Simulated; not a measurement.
**Effect of biaxial strain −4.76 %, plane normal [001], relaxed out of plane on PtSe2**

The reference is PtSe2 in the CdI2 type structure (space group P-3m1, No. 164; a = 3.735 Å, c = 5.204 Å; layered, stacked along the Cartesian z axis; relaxed with 0.1 eV smearing). Axes: x lies along a and z along c of the hexagonal cell.

One thing is altered: biaxial strain −4.76 %, plane normal [001], relaxed out of plane (Cartesian); in-plane vectors clamped, the third vector and the atoms free.

The values are results of r2SCAN+rVV10, no spin-orbit coupling, earlier PAW set, not measurements. Settings: 18×18×11 k-points, 0.1 eV Fermi–Dirac smearing.

The volume per atom goes up by 0.542 Å³, from 20.95 Å³ to 21.50 Å³ and the space group remains P-3m1 (No. 164). The shortest interatomic distance falls by 0.0318 Å to 2.484 Å and the pressure (mean of the normal stresses, compression positive) goes from zero to 5.1 GPa. The band gap becomes 0.73 eV (base: zero) and the gap character changes from absent to indirect, k = (0, 0.111, 0.091) in the run's primitive reciprocal basis → K–Γ (20 % along). The out-of-plane strain comes out as +13.10 % and the ratio −ε⊥/ε∥ is 2.75. The mean in-plane stress (compression positive) amounts to +7.7 GPa.

Spin-orbit coupling, missing from the scalar runs, can matter with Pt. Stability against distortions was not tested. The final runs are not spin-polarised. The zero gap of the unstrained crystal agrees with experiment, where bulk PtSe2 is a semimetal.
